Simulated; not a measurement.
Adsorption energy and surface dipole of O on monolayer 1H WS2, one in a 3x3 cell, started at the site 'bridge S-S (span 3.2 Å)', worked from the runs' numbers; total energies count from the potentials' own zero.

Host crystal: monolayer 1H WS2, with a band gap (PBE, scalar-relativistic without spin-orbit coupling).

All values below come from r2SCAN, at the PBE geometry (plane waves to 500 eV, PAW).

Slab: 28 atoms; k 2x2x1, smearing 0.01 eV, dipole-corrected; single point; no symmetry held, on the structure that PBE left; spin-polarised, no spin-orbit, no U, no dispersion correction. The starting moment vanished. The program's check for a lower electronic state was not made. At the end it is bonded to S. In PBE it is, or lies within 0.03 eV of, the lowest of the starts that converged; the order may differ at this level.

```json
[
 {"quantity": "slab with the adsorbate", "value": "-110470.793 eV"},
 {"quantity": "clean slab, same cell and mesh", "value": "-109904.460 eV"},
 {"quantity": "reference, ½ O2(g)", "value": "-565.980 eV"},
 {"quantity": "area of the cell", "value": "79.19 Å²"},
 {"quantity": "change of the step from the bottom to the top vacuum level", "value": "0.550 eV"}
]
```

Problem. What is the adsorption energy against this reference?

Solution. E(slab + adsorbate) − E(slab) − E(reference) = -0.35 eV, so in this state the adsorbate is more stable than in the reference, at a coverage of 1.26 a nm².

Problem. What dipole does adsorption add to the slab along the outward normal (Helmholtz relation, ε₀ = 0.005526 e/(V·Å))?

Solution. p = −ε₀·A·ΔV = -0.241 e·Å = -1.16 D; its negative end points to the vacuum, which raises the vacuum level.
